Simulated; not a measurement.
Step 7 of a relaxation of a melt-quenched model of amorphous germanium telluride (Ge30Te30). It is a model cell: composition and starting density were chosen by hand, and all elements were melted together.

```yaml
crystal:
  lattice:
    - [11.84563, 0.00000, 0.00000]
    - [0.00000, 11.84563, 0.00000]
    - [0.00000, 0.00000, 11.84563]
  atoms:
    - { symbol: Ge, position: [0.42271, 0.97846, 0.29048] }
    - { symbol: Ge, position: [0.77982, 0.55736, 0.77566] }
    - { symbol: Ge, position: [0.10415, 0.42834, 0.34746] }
    - { symbol: Ge, position: [0.16671, 0.43857, 0.59047] }
    - { symbol: Ge, position: [0.59203, 0.84880, 0.79216] }
    - { symbol: Ge, position: [0.01441, 0.70020, 0.67050] }
    - { symbol: Ge, position: [0.69229, 0.24261, 0.59346] }
    - { symbol: Ge, position: [0.65502, 0.92110, 0.52063] }
    - { symbol: Ge, position: [0.29157, 0.22958, 0.46168] }
    - { symbol: Ge, position: [0.54779, 0.42909, 0.92536] }
    - { symbol: Ge, position: [0.39923, 0.88366, 0.69424] }
    - { symbol: Ge, position: [0.62466, 0.41333, 0.71586] }
    - { symbol: Ge, position: [0.88644, 0.86154, 0.96212] }
    - { symbol: Ge, position: [0.81084, 0.36837, 0.17244] }
    - { symbol: Ge, position: [0.94197, 0.99603, 0.61740] }
    - { symbol: Ge, position: [0.07714, 0.63523, 0.26968] }
    - { symbol: Ge, position: [0.06703, 0.24333, 0.48064] }
    - { symbol: Ge, position: [0.00693, 0.11581, 0.30873] }
    - { symbol: Ge, position: [0.66293, 0.16343, 0.99412] }
    - { symbol: Ge, position: [0.16412, 0.44093, 0.80429] }
    - { symbol: Ge, position: [0.13290, 0.04461, 0.02078] }
    - { symbol: Ge, position: [0.35578, 0.50943, 0.86917] }
    - { symbol: Ge, position: [0.36248, 0.14234, 0.79697] }
    - { symbol: Ge, position: [0.76902, 0.60810, 0.41964] }
    - { symbol: Ge, position: [0.44684, 0.72457, 0.10110] }
    - { symbol: Ge, position: [0.50005, 0.29795, 0.26476] }
    - { symbol: Ge, position: [0.12316, 0.93140, 0.35551] }
    - { symbol: Ge, position: [0.18539, 0.72461, 0.92989] }
    - { symbol: Ge, position: [0.76727, 0.88565, 0.22713] }
    - { symbol: Ge, position: [0.40782, 0.66779, 0.73352] }
    - { symbol: Te, position: [0.92342, 0.22608, 0.66285] }
    - { symbol: Te, position: [0.27297, 0.56309, 0.07760] }
    - { symbol: Te, position: [0.89303, 0.07035, 0.07095] }
    - { symbol: Te, position: [0.63586, 0.68453, 0.94249] }
    - { symbol: Te, position: [0.33919, 0.44234, 0.35449] }
    - { symbol: Te, position: [0.59735, 0.77202, 0.35805] }
    - { symbol: Te, position: [0.54131, 0.57358, 0.57525] }
    - { symbol: Te, position: [0.17143, 0.01645, 0.56218] }
    - { symbol: Te, position: [0.26223, 0.12847, 0.22678] }
    - { symbol: Te, position: [0.04478, 0.31014, 0.16475] }
    - { symbol: Te, position: [0.05216, 0.92116, 0.81082] }
    - { symbol: Te, position: [0.78343, 0.06235, 0.37934] }
    - { symbol: Te, position: [0.14432, 0.22302, 0.85137] }
    - { symbol: Te, position: [0.77595, 0.77465, 0.66647] }
    - { symbol: Te, position: [0.07229, 0.82372, 0.10579] }
    - { symbol: Te, position: [0.48664, 0.09633, 0.47401] }
    - { symbol: Te, position: [0.66084, 0.06730, 0.78842] }
    - { symbol: Te, position: [0.22791, 0.65618, 0.58270] }
    - { symbol: Te, position: [0.57823, 0.97519, 0.12076] }
    - { symbol: Te, position: [0.30298, 0.78687, 0.32448] }
    - { symbol: Te, position: [0.92641, 0.50015, 0.57518] }
    - { symbol: Te, position: [0.98909, 0.57306, 0.88574] }
    - { symbol: Te, position: [0.97516, 0.77172, 0.42997] }
    - { symbol: Te, position: [0.35825, 0.89033, 0.92687] }
    - { symbol: Te, position: [0.68225, 0.37685, 0.40246] }
    - { symbol: Te, position: [0.57727, 0.49313, 0.15023] }
    - { symbol: Te, position: [0.43693, 0.24138, 0.99464] }
    - { symbol: Te, position: [0.86030, 0.59324, 0.19487] }
    - { symbol: Te, position: [0.39460, 0.32773, 0.66440] }
    - { symbol: Te, position: [0.79703, 0.35166, 0.93457] }
```

These are PBE-D3(BJ), scalar-relativistic without spin-orbit coupling, PAW (unnamed code default set, large-core Te) (plane waves to 420 eV) values and carry that method's errors. Sampling: one k-point at (1/4, 1/4, 1/4); Fermi-Dirac width 0.05 eV; no spin polarisation.

Task: Give the forces on the atoms.

Result: 
```tsv
atom	Fx	Fy	Fz
Ge1	-0.04	0.16	-0.09
Ge2	0.14	-0.05	-0.04
Ge3	0.06	0.03	-0.02
Ge4	-0.15	-0.06	0.07
Ge5	0.17	-0.01	0.00
Ge6	0.06	0.01	0.03
Ge7	0.00	-0.02	-0.10
Ge8	-0.03	-0.06	0.03
Ge9	0.14	0.22	-0.04
Ge10	0.06	-0.06	-0.01
Ge11	0.07	-0.17	0.22
Ge12	-0.11	0.00	-0.01
Ge13	0.00	-0.01	0.07
Ge14	-0.09	-0.04	0.02
Ge15	-0.07	-0.01	0.03
Ge16	-0.10	0.03	-0.01
Ge17	0.08	-0.29	0.12
Ge18	-0.11	-0.05	-0.16
Ge19	-0.03	0.00	0.04
Ge20	-0.02	-0.05	-0.04
Ge21	-0.02	-0.01	-0.01
Ge22	-0.02	0.08	-0.01
Ge23	-0.07	0.03	0.04
Ge24	0.03	-0.04	-0.09
Ge25	0.06	0.11	-0.03
Ge26	0.09	0.06	-0.13
Ge27	0.04	0.02	-0.03
Ge28	0.11	0.01	0.00
Ge29	-0.03	-0.02	0.08
Ge30	-0.16	-0.01	-0.04
Te31	0.02	0.11	-0.01
Te32	0.07	0.04	-0.03
Te33	0.14	-0.03	0.03
Te34	-0.10	0.10	0.03
Te35	-0.13	0.01	0.01
Te36	0.12	-0.02	-0.04
Te37	-0.02	0.07	0.12
Te38	-0.09	0.12	-0.03
Te39	0.04	-0.03	-0.07
Te40	0.10	0.03	0.00
Te41	0.05	-0.06	0.00
Te42	0.06	0.05	-0.05
Te43	0.06	-0.09	0.04
Te44	-0.13	0.07	-0.03
Te45	-0.02	-0.03	-0.05
Te46	-0.13	-0.14	0.01
Te47	0.12	-0.06	0.05
Te48	0.04	0.05	-0.01
Te49	0.01	-0.09	0.18
Te50	0.07	0.05	-0.07
Te51	-0.05	-0.03	0.05
Te52	-0.04	0.02	0.00
Te53	-0.05	-0.02	-0.03
Te54	-0.10	0.03	0.11
Te55	-0.06	0.08	0.05
Te56	0.00	-0.04	-0.02
Te57	0.04	-0.04	-0.05
Te58	-0.01	0.05	0.04
Te59	-0.07	-0.03	-0.01
Te60	0.01	0.03	-0.08
```
(forces in eV/Å)
